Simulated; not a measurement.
Formation energy of the localised charge states of Sb on the Sr site (Sb_Sr) in rock-salt SrO (start: the Sr site; 64-site cell, 2×2×2 shifted sampling) against the Fermi level, O-rich (Δμ(Sr) = -5.44 eV, Δμ(Sb) = -3.92 eV, bounded by SbO2 (C2/c); only phases computed here count, gases as isolated molecules at 0 K). The numbers are results of PBE, PAW (plane waves to 420 eV), not measurements.

Charges with a result: +1, 0, −1. Others weren't obtained, and one of them could lie lower, also by skipping a charge.

Details: 64-site cell; 2×2×2 shifted k-points; host gap 3.33 eV; charged states image-corrected; no spin–orbit coupling; finite-size errors of tenths of an eV; flagged in the runs: a strain field that reaches the edge of the cell.

```json
[
 {"E_F − E_VBM (eV)": "0.00", "q = +1": "0.53", "q = 0": "3.74", "q = −1": "6.40"},
 {"E_F − E_VBM (eV)": "0.42", "q = +1": "0.95", "q = 0": "3.74", "q = −1": "5.98"},
 {"E_F − E_VBM (eV)": "0.83", "q = +1": "1.36", "q = 0": "3.74", "q = −1": "5.56"},
 {"E_F − E_VBM (eV)": "1.25", "q = +1": "1.78", "q = 0": "3.74", "q = −1": "5.15"},
 {"E_F − E_VBM (eV)": "1.66", "q = +1": "2.19", "q = 0": "3.74", "q = −1": "4.73"},
 {"E_F − E_VBM (eV)": "2.08", "q = +1": "2.61", "q = 0": "3.74", "q = −1": "4.32"},
 {"E_F − E_VBM (eV)": "2.50", "q = +1": "3.03", "q = 0": "3.74", "q = −1": "3.90"},
 {"E_F − E_VBM (eV)": "2.91", "q = +1": "3.44", "q = 0": "3.74", "q = −1": "3.49"},
 {"E_F − E_VBM (eV)": "3.33", "q = +1": "3.86", "q = 0": "3.74", "q = −1": "3.07"}
]
```

Crossings of the lowest lines: (+1/−1) at 2.93 eV.
